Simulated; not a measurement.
Base system: BeS in the zinc blende structure (space group F-43m, No. 216; a = 4.838 Å). Axes: x, y, z lie along the cube axes.

Level of theory: PBEsol, PAW, cutoff 420 eV, without spin-orbit coupling.

Before the change:

The smallest direct gap is 5.54 eV and the band gap is 2.91 eV. The valence-band top at Γ is 0.00, 0.00, 0.00 eV.

One thing is altered: a pure shear with ε_xz = ε_zx = 0.0057, atoms relaxed at fixed cell.

Q: How does this affect the stress, smallest direct gap, band gap, energy relative to the base and valence-band top at Γ?

A: The stress (xx, yy, zz, yz, xz, xy; compression positive) comes out as (0.01, 0.00, 0.01, 0.00, -0.95, 0.00) GPa; the smallest direct gap falls by 0.098 eV, from 5.54 eV to 5.45 eV; the band gap drops by 0.05 eV (2.91 eV → 2.86 eV); the energy increases by 0.5 meV/atom; the valence-band top at Γ (three highest levels, from the VBM) changes from 0.00, 0.00, 0.00 eV to 0.00, -0.05, -0.09 eV.

The cells carry an imposed strain or load. No phonon test of stability was made.
